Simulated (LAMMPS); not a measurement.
Film growth with the substrate temperature varied; first case: 320 Cu atoms arriving one at a time, 3 ps apart with 0.2 eV each, on 1068 Å² of the (001) face of Cu (fcc) held at 270 K.

Method: classical MD, pair style eam/alloy, file Cu_mishin1.eam.alloy (LAMMPS).

```
T (K)  roughness  height  below the old surface
-----  ---------  ------  ---------------------
270        1.1 Å   4.4 Å               0 of 320
480        1.4 Å   4.0 Å               0 of 320
680        1.0 Å   3.5 Å               2 of 320
```

Roughness is the rms spread of the tops of 6 x 6 columns, and height is the mean level of such tops above the old surface. With the same number of atoms in each film, a lower height doesn't mean that less was deposited. It depends on how the islands spread over the columns, and part of the fall comes from the zero level, against which all layers sit slightly lower in the hotter runs. Each row is a single run, so small differences in roughness may be chance.

Caution: growth rates of MD are many orders above those of real deposition.
